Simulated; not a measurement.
# MgS: response to strain

The reference is MgS in the rock salt structure (space group Fm-3m, No. 225).

```
CELL_PARAMETERS angstrom
      0.00000     2.57757     2.57757
      2.57757     0.00000     2.57757
      2.57757     2.57757     0.00000
ATOMIC_POSITIONS crystal
  Mg 0.50000 0.50000 0.50000
  S  0.00000 0.00000 0.00000
```

Cartesian axes are those of the cell as printed.

Strains are applied to the cell and any free atomic positions relax; under biaxial strain the out-of-plane vector relaxes too; under stress the whole cell relaxes.

The values are results of PBE-D3(BJ)/PAW, spin-orbit coupling left out, not measurements.

Notes on the quantities. pressure: mean of the normal stresses, compression positive.

```json
[
 {"variant": "base", "volume per atom": "17.13 Å³", "space group": "Fm-3m (No. 225)", "band gap": "2.85 eV", "pressure": "0.00 GPa"},
 {"variant": "biaxial strain +0.36 %, plane normal [001], relaxed out of plane", "volume per atom": "17.22 Å³", "space group": "I4/mmm (No. 139)", "band gap": "2.81 eV", "pressure": "-0.43 GPa"},
 {"variant": "isotropic strain +2.06 %", "volume per atom": "18.21 Å³", "space group": "Fm-3m (No. 225)", "band gap": "2.72 eV", "pressure": "-4.38 GPa"},
 {"variant": "uniaxial strain ε_xx = +3.71 %", "volume per atom": "17.76 Å³", "space group": "I4/mmm (No. 139)", "band gap": "2.63 eV", "pressure": "-2.54 GPa"},
 {"variant": "uniaxial stress, 3 GPa tension along z", "volume per atom": "…", "space group": "I4/mmm (No. 139)", "band gap": "…", "pressure": "–"}
]
```

**Question.** Some entries are withheld; estimate them.

**Answer.** 
- uniaxial stress, 3 GPa tension along z, volume per atom: 17.37 Å³
- uniaxial stress, 3 GPa tension along z, band gap: 2.70 eV

Beyond what the load breaks, stability against distortions was not tested. The base started in Pnma and relaxed to Fm-3m at this level.
